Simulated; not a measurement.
```yaml
crystal:
  lattice:
    - [2.49280, 0.00000, 0.00000]
    - [-1.24640, 2.15883, 0.00000]
    - [0.00000, 0.00000, 30.31545]
  atoms:
    - { symbol: Co, position: [0.00000, 0.00000, 0.99979], spin: 1.7 }
    - { symbol: Co, position: [0.66667, 0.33333, 0.06667], spin: 1.7 }
    - { symbol: Co, position: [0.33333, 0.66667, 0.13354], spin: 1.7 }
    - { symbol: Co, position: [0.66667, 0.33333, 0.19996], spin: 1.7 }
    - { symbol: Co, position: [0.33333, 0.66667, 0.26671], spin: 1.7 }
    - { symbol: Co, position: [0.66667, 0.33333, 0.33313], spin: 1.7 }
    - { symbol: Co, position: [0.33333, 0.66667, 0.40000], spin: 1.7 }
    - { symbol: Co, position: [0.00000, 0.00000, 0.46687], spin: 1.7 }
    - { symbol: Co, position: [0.33333, 0.66667, 0.53329], spin: 1.7 }
    - { symbol: Co, position: [0.00000, 0.00000, 0.60004], spin: 1.7 }
    - { symbol: Co, position: [0.33333, 0.66667, 0.66646], spin: 1.7 }
    - { symbol: Co, position: [0.00000, 0.00000, 0.73333], spin: 1.7 }
    - { symbol: Co, position: [0.66667, 0.33333, 0.80021], spin: 1.7 }
    - { symbol: Co, position: [0.00000, 0.00000, 0.86662], spin: 1.7 }
    - { symbol: Co, position: [0.66667, 0.33333, 0.93338], spin: 1.7 }
```

All values below come from PBE (plane waves to 420 eV, PAW). No spin–orbit coupling. Its k-point mesh 27×27×3, Fermi–Dirac width 0.1 eV.

Q: Which polytype is this, and how does it compare with the cubic form?

A: Co 15R (hchhh), stacking ACBCBCBABABACAC, hexagonality 80 %, space group R-3m (a stacking that need not occur in nature; started ferromagnetic); -13 meV/atom against 3C, layer spacing over a = 0.8107 (ideal 0.8165).
